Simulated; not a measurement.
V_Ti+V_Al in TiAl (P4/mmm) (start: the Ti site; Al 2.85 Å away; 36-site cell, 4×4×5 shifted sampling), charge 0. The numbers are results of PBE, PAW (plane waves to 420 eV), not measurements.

```
Item                                       Value
--------------------------------  --------------
total energy of the defect cell   -51642.0232 eV
total energy of the perfect cell  -54683.5934 eV
μ(Al) in fcc Al, atoms added −1     -537.5045 eV
μ(Ti) in hcp Ti, atoms added −1    -2499.6668 eV
Δμ(Al), Al-rich                        -0.481 eV
Δμ(Ti), Al-rich                        -0.327 eV
```

Problem. Work out the formation energy.

Solution. E_f = E(defect) − E(perfect) − Σ n μ = 3041.570 − (3037.980) = 3.59 eV.
